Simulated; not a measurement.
SrTiO3/PbTiO3 cubic perovskite (001) superlattice Pb3Sr5Ti8O24 on KTaO3, with like interfaces (PbTiO3 held in this type, which need not be the stable form; untilted and non-polar, as the cell's symmetry holds it, where a distortion can lie lower), space group P4/mmm.

```xyz
40
Lattice="4.0246 0.0000 0.0000 0.0000 4.0246 0.0000 0.0000 0.0000 31.1872" Properties=species:S:1:pos:R:3 pbc="T T T"
Sr     0.0000     0.0000    -0.0131
O      2.0123     2.0123    -0.0119
Ti     2.0123     2.0123     1.9318
O      2.0123     0.0000     1.9319
O      0.0000     2.0123     1.9319
Sr     0.0000     0.0000     3.8728
O      2.0123     2.0123     3.8735
Ti     2.0123     2.0123     5.8161
O      2.0123     0.0000     5.8161
O      0.0000     2.0123     5.8161
Sr     0.0000     0.0000     7.7585
O      2.0123     2.0123     7.7585
Ti     2.0123     2.0123     9.7009
O      2.0123     0.0000     9.7010
O      0.0000     2.0123     9.7010
Sr     0.0000     0.0000    11.6443
O      2.0123     2.0123    11.6436
Ti     2.0123     2.0123    13.5853
O      2.0123     0.0000    13.5852
O      0.0000     2.0123    13.5852
Sr     0.0000     0.0000    15.5302
O      2.0123     2.0123    15.5290
Ti     2.0123     2.0123    17.4678
O      2.0123     0.0000    17.4399
O      0.0000     2.0123    17.4399
Pb     0.0000     0.0000    19.4319
O      2.0123     2.0123    19.4322
Ti     2.0123     2.0123    21.3911
O      2.0123     0.0000    21.3909
O      0.0000     2.0123    21.3909
Pb     0.0000     0.0000    23.3522
O      2.0123     2.0123    23.3522
Ti     2.0123     2.0123    25.3132
O      2.0123     0.0000    25.3134
O      0.0000     2.0123    25.3134
Pb     0.0000     0.0000    27.2725
O      2.0123     2.0123    27.2721
Ti     2.0123     2.0123    29.2366
O      2.0123     0.0000    29.2644
O      0.0000     2.0123    29.2644
```

All values below come from PBE (plane waves to 420 eV, PAW). No spin–orbit coupling; the runs are not spin-polarised; with elements this heavy it can move edges by tenths of an eV. Its k-point mesh 6×6×1, Fermi–Dirac width 0.01 eV.

### Question
List the levels next to the gap at Γ of this cell's own (folded) zone, from the top of the valence band (the table ends after a fixed count of bands, which can cut a degenerate set).

### Answer
```tsv
band	E − E_v (eV)
v4	-0.413
v3	-0.395
v2	-0.395
v1	-0.121
c1	1.773
c2	1.790
c3	1.806
c4	1.813
```
